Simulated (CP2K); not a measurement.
CP2K 2026.2, DFT, PBE, Gaussian and plane waves, DZVP-MOLOPT bases, GTH-PBE potentials: wurtzite AlN, atoms displaced, 4 atoms. Basis and mesh were picked for this test and aren't claimed converged.

| Quantity | Value |
|---|---|
| cell | 3.11, 3.11, 4.98 Å; 90, 90, 120° |
| distance to the nearest atom | 1.87 to 1.88 Å |
| SCF method | diagonalisation with mixing (no OT or OUTER_SCF section) |
| task | scf |
| basis | Al=DZVP-MOLOPT-SR-GTH-q3 N=DZVP-MOLOPT-SR-GTH-q5 |
| GLOBAL/RUN_TYPE | ENERGY_FORCE |
| GLOBAL/PRINT_LEVEL | LOW |
| QS/METHOD | GPW |
| QS/EPS_DEFAULT | 1e-12 |
| MGRID/CUTOFF | 400 Ry |
| MGRID/REL_CUTOFF | 50 Ry |
| SCF/SCF_GUESS | ATOMIC |
| SCF/EPS_SCF | 1e-06 |
| SCF/MAX_SCF | 150 |
| SCF/DIAGONALIZATION/ALGORITHM | STANDARD |
| SCF/MIXING/METHOD | BROYDEN_MIXING |
| SCF/MIXING/ALPHA | 0.4 |
| SCF/MIXING/NBUFFER | 8 |
| KPOINTS/SCHEME | MONKHORST-PACK 4 4 4 |
| KPOINTS/GAMMA_CENTERED | T |
| GLOBAL/PREFERRED_DIAG_LIBRARY | ELPA (default) |
| SCF/MIXING/BETA | 0.5 (default) |
| MGRID/NGRIDS | 4 (default) |
| basis functions | 52 |

Hardware: AMD EPYC (Zen 5), 96 cores on 1 socket, no SMT, 12 L3 cache groups; 94 cores' worth of CPU time may be used.

Run on 64 ranks, it takes 5.9 s from launch to exit:

```bash
OMP_NUM_THREADS=1 mpirun -np 64 cp2k.psmp -i run.inp
```

From its output:

```
 DBCSR| CPU Multiplication driver                                           BLAS (U)
 DBCSR| MPI: Number of processes                                              64
 DBCSR| OMP: Max number of threads                                             1
 GLOBAL| Run type                                                   ENERGY_FORCE
 GLOBAL| FFT library                                                       FFTW3
 GLOBAL| Diagonalization library                                            ELPA
 GLOBAL| Matrix multiplication library                                     COSMA
 GLOBAL| Grid backend                                                       AUTO
 GLOBAL| Total number of message passing processes                            64
 GLOBAL| Number of threads for this process                                    1
                             - Atoms:                                          4
                             - Spherical basis functions:                     52
                        Mixing method:                            BROYDEN_MIXING
 Number of electrons:                                                         16
 Number of occupied orbitals:                                                  8
 Number of molecular orbitals:                                                 8
 Number of orbital functions:                                                 52
 MEMORY| Estimated peak process memory [MiB]                                 377
...
 SUBROUTINE                       CALLS  ASD         SELF TIME        TOTAL TIME
                                MAXIMUM       AVERAGE  MAXIMUM  AVERAGE  MAXIMUM
 CP2K                                 1  1.0    0.009    0.018    4.580    4.581
 qs_forces                            1  2.0    0.000    0.000    4.500    4.501
 qs_energies                          1  3.0    0.001    0.001    4.290    4.291
 scf_env_do_scf                       1  4.0    0.000    0.000    4.044    4.044
 scf_env_do_scf_inner_loop           11  5.0    0.002    0.003    4.044    4.044
 qs_scf_new_mos_kp                   11  6.0    0.000    0.000    2.656    2.766
 do_general_diag_kp                  11  7.0    0.003    0.003    2.656    2.766
 mp_alltoall_i22                   6590  9.6    1.347    1.541    1.347    1.541
 dbcsr_desymmetrize_deep           3691  8.3    0.017    0.018    1.200    1.360
 rebuild_ks_matrix                   12  6.8    0.000    0.000    0.168    1.159
 qs_ks_build_kohn_sham_matrix        12  7.8    0.004    0.004    0.168    1.159
 sum_up_and_integrate                12  8.8    0.000    0.000    0.142    1.133
 integrate_v_rspace                  12  9.8    0.000    0.002    0.142    1.133
 grid_integrate_task_list            12 10.8    0.123    1.113    0.123    1.113
 qs_ks_update_qs_env                 11  6.0    0.000    0.000    0.196    1.088
 transfer_rs2pw                      49  9.0    0.000    0.000    0.891    1.002
 mp_sendrecv_dv                    3087 11.0    0.888    0.998    0.888    0.998
 transfer_rs2pw_200                  13  9.8    0.002    0.003    0.885    0.996
 qs_rho_update_rho_low               12  6.0    0.000    0.000    0.981    0.981
 calculate_rho_elec                  12  7.0    0.000    0.002    0.981    0.981
 density_rs2pw                       12  8.0    0.000    0.000    0.873    0.979
 grid_collocate_task_list            12  8.0    0.107    0.953    0.107    0.953
 dbcsr_complete_redistribute       2899  9.0    0.051    0.068    0.894    0.928
 copy_dbcsr_to_fm                  2035  7.7    0.006    0.006    0.776    0.812
 kpoint_density_transform            12  7.8    0.002    0.002    0.429    0.431
 cp_fm_start_copy_general          2520  8.2    0.030    0.040    0.413    0.422
 cp_cfm_geeig                        99  8.0    0.000    0.000    0.302    0.304
 mp_alltoall_d11v                 19770 10.2    0.181    0.294    0.181    0.294
 mp_allgather_i                    5040  9.2    0.252    0.292    0.252    0.292
 copy_fm_to_dbcsr                   864  8.8    0.001    0.002    0.274    0.281
 cp_cfm_heevd                        99  9.0    0.000    0.000    0.266    0.268
 cp_cfm_heevd_base                   99 10.0    0.265    0.268    0.265    0.268
 write_kpoints_restart               11  6.0    0.000    0.001    0.260    0.260
 mp_cart_sub                       4077  9.7    0.192    0.195    0.192    0.195
 mp_alltoall_i11v                 12388  9.8    0.172    0.190    0.172    0.190
 mp_sum_d                          9610  9.4    0.110    0.122    0.110    0.122
 cp_fm_write_unformatted            379  7.0    0.085    0.112    0.091    0.122
 qs_ks_update_qs_env_forces           1  3.0    0.000    0.000    0.021    0.121
 rskp_transform                     828  7.9    0.014    0.120    0.014    0.120
 mp_sum_dm                           51  3.9    0.100    0.112    0.100    0.112
 init_scf_run                         1  4.0    0.000    0.000    0.098    0.099
 scf_env_initial_rho_setup            1  5.0    0.000    0.000    0.097    0.099
 mp_isend_dv                      40320  9.2    0.084    0.097    0.084    0.097
 build_core_hamiltonian_matrix_       1  3.0    0.001    0.001    0.018    0.088
 calculate_ecore_overlap              2  4.0    0.000    0.000    0.075    0.086
 mp_cart_create                    2041  9.7    0.076    0.083    0.076    0.083
```

Times are wall-clock medians of two to five runs, from launch to exit, with nothing else on the machine. Processes are pinned to neighbouring cores unless said otherwise. The build: conda-forge: MPICH, OpenMP, OpenBLAS, FFTW, ScaLAPACK, ELPA, COSMA, DBCSR on BLAS; another build can shift the numbers. Scratch files lie in a memory file system.

What holds this run back, and which change relieves it on the same cores with the result kept within 1.0 meV/atom in energy, 10 meV/Å in forces (largest component)?

The largest part is message passing and waiting (mp_*), 59 % of the time from launch to exit. Inside it, the own time of mp_alltoall_i22 takes 1.3 s of 3.4 s. One change that relieves it (others may too): going from 64 ranks to 16 ranks × 4 threads, one of the fastest of the measured ones that keep the result: 5.9 s to 2.8 s (2.1× as fast). The largest move is in message passing and waiting (mp_*): 3.4 s to 0.94 s. These two results differ by: energy equal as printed, forces (largest component) equal as printed. Others tried: 4 ranks × 16 threads (2.9 s). Repeats scatter by up to 9 %. Launch, exit and the like take 0.94 s of the 2.8 s. 1 further setting of this study gave no repeated timing (cut by our limit, run once, or disturbed).
